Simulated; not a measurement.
Output of an unnamed-code run (abridged):

```
WARN dft: RAYON_NUM_THREADS=1 ignored (pool sized by the plan → 1); use --threads N
basis.fft_grid_basis auto: the FFT boxes are laid along the combinations [[1, 0, -1], [0, 1, -1], [0, 0, 1]] of the cell's own vectors, 3.974, 3.974 and 7.405 …
Pseudopotentials: kind: paw
Pseudopotential: Ni, paw, valence charge 18
Pseudopotential: I, paw, valence charge 17
Crystal: 3 atoms, lattice volume = 96.279 Å³
Basis set: ecut = 420.4159175005146 eV, 1931 PW (Γ), FFT grids on a1−a3, a2−a3, a3, exchange–correlation on 54×54×100 points (8 copies of the dense FFT grid, shifted against one another)
Bands: 33, of which v1, the nominal top of the filled ones, is band 26 counted from 1 (25 counted from 0)
Symmetry: 12 space group operations
Space group: R-3m (ITA 166), of the structure as read, at distance tolerance 4.6e-5 Å
Magnetic group: BNS 166.97 (UNI 1327), of the structure as read, at distance tolerance 4.6e-5 Å
k-points: 85 of 729
PAW frozen core: Ni, regenerated for the run's functional, and the local potential with it
PAW frozen core: I, regenerated for the run's functional, and the local potential with it
Initial density: superposition of atomic densities (chi_scale 0.1, normalization cell, long waves kept (reshape's long-wave potential 0.13 eV rms))
Starting moments: Σ|m| = 2 μB on 1 of 3 sites
Initial wavefunctions: pseudopotential atomic-orbital guess
Eigensolver: davidson
Functional: x = pbesol(κ = 0.804, μ = 0.12345679012345678), c = pbesol(β = 0.046)
SCF iter   1: F=—  HF=-20669.288861 eV  |F-HF|=—  |Δ(HF+E_count)|=         —  Δρ=1.38e-1 (↑1.91e-2 ↓1.38e-1)  dr2=2.04e1  dr2_m=4.83e0  M=0.640 μB ∫|m|=0.641 μB  β_m=0.30  ethr=3.10e-3  ⟨swp⟩=7.4  Hψ=24806  notcnv=0
Mixer restart at iter 1: flushing history
all-band conjugate gradients solve this SCF's bands
preconditioner: auto → none
SCF iter   2: F=—  HF=-20670.192294 eV  |F-HF|=—  |Δ(HF+E_count)|=   9.03e-1  Δρ=3.35e-2 (↑2.13e-2 ↓3.35e-2)  dr2=2.92e0  dr2_m=4.34e-1  M=1.573 μB ∫|m|=1.583 μB  β_m=0.34  ethr=3.10e-3  ⟨swp⟩=3.4  Hψ=13309  notcnv=0  defer=207
SCF iter   3: F=—  HF=-20669.741747 eV  |F-HF|=—  |Δ(HF+E_count)|=   4.51e-1  Δρ=1.74e-2 (↑6.87e-3 ↓1.74e-2)  dr2=1.89e-1  dr2_m=7.62e-2  M=1.835 μB ∫|m|=1.856 μB  β_m=0.37  ethr=3.10e-3  ⟨swp⟩=3.3  Hψ=10508  notcnv=0  defer=216
   [... lines left out ...]
SCF iter  15: F=—  HF=-20669.753621 eV  |F-HF|=—  |Δ(HF+E_count)|=   1.23e-4  S|Δr|=    0.00e0  Δρ=2.32e-4 (↑1.20e-4 ↓2.32e-4)  dr2=1.05e-5  dr2_m=2.60e-5  M=2.010 μB ∫|m|=2.080 μB  β_m=0.65  ethr=5.08e-9  ⟨swp⟩=3.0  Hψ=11624  notcnv=0  defer=215
SCF iter  16: F=—  HF=-20669.753624 eV  |F-HF|=—  |Δ(HF+E_count)|=   3.04e-6  S|Δr|=    0.00e0  Δρ=5.62e-5 (↑2.84e-5 ↓5.62e-5)  dr2=1.75e-6  dr2_m=1.40e-6  M=2.011 μB ∫|m|=2.080 μB  β_m=0.67  ethr=5.08e-9  ⟨swp⟩=2.4  Hψ=9883  notcnv=0  defer=215
SCF iter  17: F=—  HF=-20669.753624 eV  |F-HF|=—  |Δ(HF+E_count)|=   9.12e-8  S|Δr|=    0.00e0  Δρ=1.24e-5 (↑8.88e-6 ↓1.24e-5)  dr2=2.03e-7  dr2_m=6.61e-8  M=2.011 μB ∫|m|=2.081 μB  β_m=0.66  ethr=3.36e-9  ⟨swp⟩=2.1  Hψ=9068  notcnv=0  defer=215
SCF iter  18: F=-20669.753624 eV  HF=-20669.753624 eV  |F-HF|=4.40e-8  |Δ(HF+E_count)|=   4.27e-8  S|Δr|=    0.00e0  Δρ=4.36e-6 (↑2.60e-6 ↓4.36e-6)  dr2=5.82e-8  dr2_m=6.13e-9  M=2.011 μB ∫|m|=2.081 μB  ethr=1.92e-10  ⟨swp⟩=12.9  Hψ=27859  notcnv=0
SCF 1 converged in 18 iterations: F = -20669.753624 eV  dr2 = 5.82e-8
Stability not checked (fill_not_monotonic)
SCF converged after 18 iterations
Magnetization: 2.0106 μB (27.0053 up, 24.9947 down)
Absolute magnetization: 2.0819 μB (∫|ρ↑−ρ↓|, with the PAW one-centre terms)
Spin contamination: 0.0042 ħ² per cell (⟨S²⟩ above its minimum at these occupations)
Per-site moments (μB) at R_I (Å): [(1.2676441930761237, 1.139618527532866), (0.2351204710793406, 1.1396185275328667), (0.23512047107934037, 1.139618527532866)]
Free energy (F): -20669.753624 eV
Harris-Foulkes:  -20669.753624 eV  (|F-HF|=4.40e-8)
Internal energy: -20669.761898 eV  (E = F + TS)
E sigma→0 (E₀):  -20669.755692 eV
Entropy (-TS):   0.008274 eV (2.758 meV/atom)
Fermi energy:    6.925441 eV
Step filling:    the computed levels leave a gap of 0.1857 eV = 0.9 smearing widths
--- Per-component energies (eV) ---
  E_band       = -1226.447293
  E_kinetic    = 656.710651
  E_local      = -10269.414233  (includes V_loc(G=0)·N_el)
  E_nonlocal   = 466.905617
  E_hartree    = 4823.866653
  E_xc         = -335.130467
  E_vxc        = -361.300640  (∫ρ·V_xc dr)
  E_paw        = -11073.671928  (= ΣΔE_a)
  E_vpaw       = -1367.076405  (= ΣTr[D̂ρ^β])
  E_aug_tail   = 0.000468  (compensation charges beyond the density's cutoff)
  E_ewald      = -4940.050232
  E_core_change = 1.021573  (= ΣΔE_core)
  E_smearing   = 0.008274  (= −TS)
  E_closure    = 0.000000  (closes the sum)
  Σ components = -20669.753624   (vs F -20669.753624, Δ=0.00e0)
--- Forces (eV/Å), atoms counted from 1 ---
  atom   1  Ni    -0.00000000     0.00000000    -0.00000000
  atom   2  I      0.00000000    -0.00000001     0.55073414
  atom   3  I     -0.00000000     0.00000001    -0.55073414
  max |Σ_I F_I| component: 1.11e-16 eV/Å
--- Stress (GPa, compression-positive) ---
       -3.256261       0.000000       0.000000
        0.000000      -3.256261      -0.000000
        0.000000      -0.000000      -3.151397
  P = ⅓ Tr σ = -3.2213 GPa (-32.213 kbar)
  The stress holds the Pulay correction. Without it, at fixed plane waves, as pw.x and ABINIT print it: P = -3.2489 GPa
--- Band table (eV; the first three rows and the last of 170) ---
  k-point 0 ↑: bands = ["-96.8278", "-57.3982", "-57.3453", "-57.3453", "-38.0797", "-38.0797", "-38.0797", "-38.0797", "-38.0610", "-38.0610", "-38.0597", "-38.0597", "-38.0551", "-38.0547", "-6.7670", "-5.8710", "1.9058", "3.2970", "3.2970", [...]
  k-point 1 ↑: bands = ["-96.8278", "-57.3982", "-57.3454", "-57.3453", "-38.0797", "-38.0796", "-38.0795", "-38.0795", "-38.0610", "-38.0610", "-38.0598", "-38.0597", "-38.0550", "-38.0546", "-6.6816", "-5.8300", "2.0146", "3.2037", "3.3056", [...]
  k-point 2 ↑: bands = ["-96.8278", "-57.3982", "-57.3455", "-57.3454", "-38.0797", "-38.0796", "-38.0790", "-38.0789", "-38.0611", "-38.0611", "-38.0601", "-38.0597", "-38.0547", "-38.0544", "-6.4455", "-5.7279", "2.2776", "2.9716", "3.3234", [...]
  k-point 84 ↓: bands = ["-95.2663", "-55.8505", "-55.8342", "-55.8341", "-38.0272", "-38.0271", "-38.0270", "-38.0269", "-38.0107", "-38.0107", "-38.0095", "-38.0094", "-38.0037", "-38.0034", "-6.3853", "-5.6819", "2.7404", "4.0242", "4.4291", [...]
```

The structure:

```
CELL_PARAMETERS angstrom
      1.98679     1.14707     7.04102
     -1.98679     1.14707     7.04102
      0.00000    -2.29415     7.04102
ATOMIC_POSITIONS crystal
  Ni 0.00000 0.00000 0.00000
  I  0.26046 0.26046 0.26046
  I  0.73954 0.73954 0.73954
```
Moments meant for the start (each program seeds them in its own way; μB, in the order of the atoms Ni I I): 2.0 0.0 0.0.

Problem. Reconstruct the input of this run.

Solution. Other spellings and defaults could give the same log, and not every line can be read from it. The input that was run (DFT, PBEsol, plane waves, default PAW files made with PBE):

Unnamed-code input:
```yaml
# NiI2
crystal:
  lattice:
    - [1.986789, 1.147073, 7.041018]
    - [-1.986789, 1.147073, 7.041018]
    - [0.000000, -2.294147, 7.041018]
  atoms:
    - { symbol: Ni, position: [0.000000, 0.000000, 0.000000], spin: 2.0 }
    - { symbol: I, position: [0.260460, 0.260460, 0.260460] }
    - { symbol: I, position: [0.739540, 0.739540, 0.739540] }
basis:
  ecutwfc: 30.9 Ry
kpoints:
  mp_grid: { grid: [9, 9, 9] }
hamiltonian:
  xc: pbesol
  pseudopotentials: { kind: paw }
magnetization:
  spin_polarized: true
scf:
  occupations: { method: methfessel_paxton, width: 0.0147 Ry }
output:
  forces: true
  eigenvalues: true
  stress: true
```

The starting cell comes from a database of computed structures (which also holds hypothetical and non-ambient phases and stackings), without a prior relaxation at this level. Its lattice was rescaled by a random factor within 2.5 % of one. Spin-orbit coupling is off. With one magnetic atom in the cell only a parallel order is possible. With a pressure of about -3 GPa the cell is away from its equilibrium volume at this level. The unnamed code's pressure includes its estimate of the finite-basis (Pulay) stress.

The unnamed code is an electronic-structure program.
